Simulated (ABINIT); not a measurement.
Refining one setting for Ba3H12Ir2 (P-3m1, 17 atoms in the cell)

```
Ba3(H6Ir)2
1.0
    5.56404     0.00000     0.00000
   -2.78202     4.81860     0.00000
    0.00000     0.00000     8.99048
Ba H Ir
3 12 2
Cartesian
  0.00000   0.00000   0.00000
  2.78202   1.60620   3.22129
  0.00000   3.21240   5.76919
 -1.22114   3.91743   3.11925
  4.00316   0.90117   5.87124
  0.00000   1.80235   3.11925
  2.78202   3.01625   5.87124
  1.22114   3.91743   3.11925
  1.56088   0.90117   5.87124
  2.78202   0.26517   7.84402
  0.00000   4.55343   1.14647
  3.94339   2.27672   7.84402
 -1.16137   2.54188   1.14647
  1.62065   2.27672   7.84402
  1.16137   2.54188   1.14647
  2.78202   1.60620   6.83142
  0.00000   3.21240   2.15906
```

Computed with PBEsol, norm-conserving pseudopotentials (PseudoDojo nc-sr-04 PBEsol standard) (plane waves; ABINIT 10.0.3).

The starting cell comes from a database of computed structures (which also holds hypothetical and non-ambient phases and stackings), without a prior relaxation at this level. Its lattice was rescaled by a random factor within 2.5 % of one. Spin-orbit coupling is off. In the base run, with a pressure of about -4 GPa the cell is away from its equilibrium volume at this level.

Held fixed: pseudos = [Ba.upf, H.upf, Ir.upf]; ecut = 980 eV; occopt = 1; nshiftk = 1; shiftk = 0 0 0; potentials = PseudoDojo nc-sr-04 PBEsol standard; nband = 41; kptopt = 1; nstep = 80; tolvrs = 1e-10.

ΔF is the free energy per atom less that of the last row (6 6 3).

The series runs over ngkpt = 1 1 1; 2 2 1; 3 3 2; 4 4 2; 6 6 3.

**Question.** From which setting on does the pressure stay within 0.05 GPa of the last one?

**Answer.** From ngkpt = 2 2 1 on; the one before it is off by 3.4 GPa. The value it settles on is -3.72 GPa at this level of theory and with the other settings as held.

**Question.** From which setting on does the largest force stay within 0.01 eV/Å of the last one?

**Answer.** From ngkpt = 3 3 2 on; the one before it is off by 0.12 eV/Å. The value it settles on is 0.213 eV/Å at this level of theory and with the other settings as held.

| ngkpt | ΔF (meV/atom) | pressure (GPa) | largest force (eV/Å) | gap on the mesh (eV) | k-points | plane waves |
|---|---|---|---|---|---|---|
| 1 1 1 | -100.1 | -7.10 | 0.978 | – | 1 | 8354 |
| 2 2 1 | 0.29 | -3.69 | 0.335 | – | 2 | 8403 |
| 3 3 2 | 0.14 | -3.72 | 0.213 | 2.998 | 6 | 16836 |
| 4 4 2 | 0.03 | -3.71 | 0.213 | 3.031 | 8 | 16812 |
| 6 6 3 | 0.00 | -3.72 | 0.213 | 2.981 | 17 | 16836 |

The gap is read on the k-point mesh of the run and can differ from the gap over the whole zone at this level. The plane waves are counted as stored: the first two meshes hold only k-points where time-reversal symmetry lets ABINIT store half of the coefficients, so the doubling after them is no change of basis.
